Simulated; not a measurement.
Input for (CdS)5/(MgSe)1 wurtzite (11-20) superlattice on CdS (MgSe held in this type, which need not be the stable form):

Input:
```yaml
crystal:
  lattice:
    - [7.26807257, 0.0, 0.0]
    - [0.0, 6.828895054, 0.0]
    - [0.0, 0.0, 12.610702013]
  atoms:
    - { symbol: Cd, position: [0.0, 0.0, 0.0] }
    - { symbol: S, position: [0.0, 0.376, 0.0] }
    - { symbol: Cd, position: [0.6666667, 0.5, 0.0] }
    - { symbol: S, position: [0.6666667, 0.876, 0.0] }
    - { symbol: Cd, position: [0.5, 0.0, 0.1663856] }
    - { symbol: S, position: [0.5, 0.376, 0.1663856] }
    - { symbol: Cd, position: [0.1666667, 0.5, 0.1663856] }
    - { symbol: S, position: [0.1666667, 0.876, 0.1663856] }
    - { symbol: Cd, position: [0.0, 0.0, 0.3327713] }
    - { symbol: S, position: [0.0, 0.376, 0.3327713] }
    - { symbol: Cd, position: [0.6666667, 0.5, 0.3327713] }
    - { symbol: S, position: [0.6666667, 0.876, 0.3327713] }
    - { symbol: Cd, position: [0.5, 0.0, 0.4991569] }
    - { symbol: S, position: [0.5, 0.376, 0.4991569] }
    - { symbol: Cd, position: [0.1666667, 0.5, 0.4991569] }
    - { symbol: S, position: [0.1666667, 0.876, 0.4991569] }
    - { symbol: Cd, position: [0.0, 0.0, 0.6655426] }
    - { symbol: S, position: [0.0, 0.376, 0.6655426] }
    - { symbol: Cd, position: [0.6666667, 0.5, 0.6655426] }
    - { symbol: S, position: [0.6666667, 0.876, 0.6655426] }
    - { symbol: Mg, position: [0.5, 0.0, 0.8327713] }
    - { symbol: Se, position: [0.5, 0.376, 0.8327713] }
    - { symbol: Mg, position: [0.1666667, 0.5, 0.8327713] }
    - { symbol: Se, position: [0.1666667, 0.876, 0.8327713] }
basis:
  ecutwfc: 420
  ecutrho_ratio: 4
  xc_grid: 2
kpoints:
  mp_grid: { grid: [4, 4, 2] }
hamiltonian:
  xc: pbe
  dispersion: none
  pseudopotentials: { kind: paw }
scf:
  n_extra_bands: 22
  occupations: { method: fermi_dirac, width: 0.01 }
output:
  forces: true
  stress: true
  eigenstates:
    kpoints:
      - [0, 0, 0]
      - [0, 0, 0.5]
      - [0.5, 0.5, 0]
      - [0.5, 0, 0]
      - [0, 0.5, 0]
    e_range: [-4.0, 6.0]
    localisation: true
relax:
  f_tol: 0.02
  max_steps: 60
  cell: { fix: [a, b, angles], stress_tol: 0.08 }
```

Calculation: PBE (plane waves to 420 eV, PAW). Spin–orbit coupling is left out. Its k-point mesh 4×4×2, Fermi–Dirac width 0.01 eV.

Task: Write the closing report of this run, without the band table and long remarks, to eight decimals at most.

Result: 
```
SCF converged after 5 iterations
Free energy (F): -106369.359237 eV
Harris-Foulkes:  -106369.359237 eV  (|F-HF|=1.64e-9)
Internal energy: -106369.359237 eV  (E = F + TS)
E sigma→0 (E₀):  -106369.359237 eV
Fermi energy:    6.563879 eV
--- Per-component energies (eV) ---
  E_band       = -6760.549614
  E_kinetic    = 6500.074457
  E_local      = -50096.692686  (includes V_loc(G=0)·N_el)
  E_nonlocal   = -379.871935
  E_hartree    = 22823.461587
  E_xc         = -3002.133731
  E_vxc        = -3357.740639  (∫ρ·V_xc dr)
  E_paw        = -51246.389079  (= ΣΔE_a)
  E_vpaw       = -5073.241481  (= ΣTr[D̂ρ^β])
  E_aug_tail   = -0.001027  (compensation charges beyond the density's cutoff)
  E_ewald      = -30967.806823
  E_smearing   = 0.000000  (= −TS)
  E_closure    = 0.000000  (closes the sum)
  Σ components = -106369.359237   (vs F -106369.359237, Δ=0.00e0)
--- Forces (eV/Å), atoms counted from 1 ---
  atom   1  Cd     0.00652132    -0.00242280    -0.00154134
  atom   2  S      0.00087749     0.00301751    -0.00231745
  atom   3  Cd    -0.00652132    -0.00242280    -0.00154134
  atom   4  S     -0.00087749     0.00301751    -0.00231745
  atom   5  Cd    -0.00339089     0.00171514     0.00277420
  atom   6  S      0.00033517    -0.00054354    -0.00292366
  atom   7  Cd     0.00339089     0.00171514     0.00277420
  atom   8  S     -0.00033517    -0.00054354    -0.00292366
  atom   9  Cd    -0.00471410     0.00137165     0.00000000
  atom  10  S     -0.00362592    -0.00039865     0.00000000
  atom  11  Cd     0.00471410     0.00137165    0.00000000
  atom  12  S      0.00362592    -0.00039865    0.00000000
  atom  13  Cd    -0.00339089     0.00171514    -0.00277420
  atom  14  S      0.00033517    -0.00054354     0.00292366
  atom  15  Cd     0.00339089     0.00171514    -0.00277420
  atom  16  S     -0.00033517    -0.00054354     0.00292366
  atom  17  Cd     0.00652132    -0.00242280     0.00154134
  atom  18  S      0.00087749     0.00301751     0.00231745
  atom  19  Cd    -0.00652132    -0.00242280     0.00154134
  atom  20  S     -0.00087749     0.00301751     0.00231745
  atom  21  Mg     0.00015551     0.00872164    0.00000000
  atom  22  Se    -0.00375022    -0.01323002     0.00000000
  atom  23  Mg    -0.00015551     0.00872164     0.00000000
  atom  24  Se     0.00375022    -0.01323002    0.00000000
  max |Σ_I F_I| component: 5.51e-6 eV/Å
--- Stress (GPa, compression-positive) ---
        0.107452       0.000000      0.000000
        0.000000       0.119578      0.000000
       0.000000      0.000000      -0.001924
  P = ⅓ Tr σ = 0.0750 GPa (0.750 kbar)
--- Relaxed structure (4 steps of the walk, 4 accepted, 1 SCFs on fresh bases) ---
  F+E_penalty+E_count = -106369.35923746 eV   max|allowed force component| = 1.323e-2 eV/Å   (the final SCF, on the basis selected at the relaxed cell)
  cell:  # Å, volume = 626.1997 Å³
    - [7.26807257, 0.0, 0.0]
    - [0.0, 6.82889505, 0.0]
    - [0.0, 0.0, 12.61662489]
  atoms:
    - { symbol: Cd, position: [-0.00248008, 0.00267801, 0.00218277] }
    - { symbol: S, position: [0.00226340, 0.37894067, -0.00208751] }
    - { symbol: Cd, position: [0.66914675, 0.50267801, 0.00218277] }
    - { symbol: S, position: [0.66440327, 0.87894067, -0.00208751] }
    - { symbol: Cd, position: [0.49917495, 0.00196137, 0.16538223] }
    - { symbol: S, position: [0.50083491, 0.37854692, 0.16736510] }
    - { symbol: Cd, position: [0.16749172, 0.50196137, 0.16538223] }
    - { symbol: S, position: [0.16583176, 0.87854692, 0.16736510] }
    - { symbol: Cd, position: [-0.00136165, 0.00322367, 0.33277128] }
    - { symbol: S, position: [0.00146406, 0.37982098, 0.33277128] }
    - { symbol: Cd, position: [0.66802832, 0.50322367, 0.33277128] }
    - { symbol: S, position: [0.66520260, 0.87982098, 0.33277128] }
    - { symbol: Cd, position: [0.49917495, 0.00196137, 0.50016033] }
    - { symbol: S, position: [0.50083491, 0.37854692, 0.49817746] }
    - { symbol: Cd, position: [0.16749172, 0.50196137, 0.50016033] }
    - { symbol: S, position: [0.16583176, 0.87854692, 0.49817746] }
    - { symbol: Cd, position: [-0.00248008, 0.00267801, 0.66335979] }
    - { symbol: S, position: [0.00226340, 0.37894067, 0.66763008] }
    - { symbol: Cd, position: [0.66914675, 0.50267801, 0.66335979] }
    - { symbol: S, position: [0.66440327, 0.87894067, 0.66763008] }
    - { symbol: Mg, position: [0.51160663, -0.01541054, 0.83277128] }
    - { symbol: Se, position: [0.49309994, 0.36411194, 0.83277128] }
    - { symbol: Mg, position: [0.15506004, 0.48458946, 0.83277128] }
    - { symbol: Se, position: [0.17356673, 0.86411194, 0.83277128] }
```

Cost: about 17 core-minutes (a rough figure).
